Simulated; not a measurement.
Base system: Cr in the bcc (W type) structure (space group Im-3m, No. 229; a = 2.814 Å; non-magnetic).

The other end (x = 1) is Fe in the bcc (W type) structure (space group Im-3m, No. 229; ferromagnetic): 10.82 Å³/atom, gap zero.

The values are results of PBEsol/PAW, without spin-orbit coupling, earlier PAW set, not measurements.

For the base:

| Quantity | Value |
|---|---|
| Volume per atom | 11.15 Å³ |
| Magnetic state | non-magnetic |

The change: Fe replaces 50.0 % of the Cr, ordered in a cell of 4 atoms (starting symmetry Fd-3m) and fully relaxed.

Starting cell:

```xyz
4
Lattice="-2.8006 -2.8006 0.0000 -2.8006 0.0000 -2.8006 0.0000 -2.8006 -2.8006" Properties=species:S:1:pos:R:3 pbc="T T T"
Fe     0.0000     0.0000     0.0000
Fe    -1.4003    -1.4003    -1.4003
Cr    -2.8006    -2.8006    -2.8006
Cr    -4.2009    -4.2009    -4.2009
```

### Question
Predict the new volume per atom.

### Answer
The volume per atom falls by 0.284 Å³ (11.15 Å³ → 10.86 Å³).

### Question
Estimate the effect on the mixing energy.

### Answer
The mixing energy amounts to +0.07 eV/atom (to 0.01 eV only: unlike meshes or grids).

### Question
Estimate the effect on the magnetic state.

### Answer
The magnetic state goes from non-magnetic to ferromagnetic.

The magnetic state is the one reached from the starting moments; the real material's order can differ, and small cells can't hold many antiferromagnetic ones. These are small ordered cells, not random alloys; other orderings at the same x differ. Stability against distortions was not tested. Starting moments died away, wholly or in part, for the base; another magnetic solution may exist. Spin-polarised in the final run: CrFe and Fe; the other runs are not. Real Cr is antiferromagnetic at low temperature and ambient pressure, an order that this cell doesn't hold.
